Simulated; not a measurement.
## InAs: response to strain

Take InAs in the zinc blende structure (space group F-43m, No. 216; a = 6.187 Å) as the base. Axes: x, y, z lie along the cube axes.

Strains are applied to the cell and any free atomic positions relax; under biaxial strain the out-of-plane vector relaxes too; under stress the whole cell relaxes.

Method: DFT with PBE, PAW potentials and a 420 eV plane-wave cutoff, scalar-relativistic without spin-orbit coupling, earlier PAW set.

Notes on the quantities. pressure: mean of the normal stresses, compression positive; energy relative to the base: free energy F.

```csv
case,shortest interatomic distance,pressure,energy relative to the base,space group
base,2.679 Å,0.0 GPa,0 meV/atom,F-43m (No. 216)
"biaxial strain −0.20 %, plane normal [110], relaxed out of plane",2.675 Å,0.1 GPa,+0.1 meV/atom,Imm2 (No. 44)
isotropic strain +1.74 %,2.725 Å,-2.2 GPa,+11 meV/atom,F-43m (No. 216)
isotropic strain +2.79 %,2.754 Å,-3.3 GPa,+28 meV/atom,F-43m (No. 216)
isotropic strain +4.47 %,2.799 Å,-4.6 GPa,+68 meV/atom,F-43m (No. 216)
uniaxial strain ε_xx = +4.41 %,2.719 Å,-1.9 GPa,+12 meV/atom,I-4m2 (No. 119)
"uniaxial stress, 8 GPa tension along z",2.753 Å,–,+106 meV/atom,I-4m2 (No. 119)
tensor shear ε_xz = +2.76 %,2.661 Å,0.0 GPa,+9.3 meV/atom,Imm2 (No. 44)
tensor shear ε_xz = −0.19 %,2.678 Å,0.0 GPa,0.0 meV/atom,Imm2 (No. 44)
```

The mesh was chosen for an insulator and is coarse for the gapless case. Beyond what the load breaks, stability against distortions was not tested. The final runs are not spin-polarised. Under uniaxial stress, 8 GPa tension along z the cell changed shape so far that it is another structure.
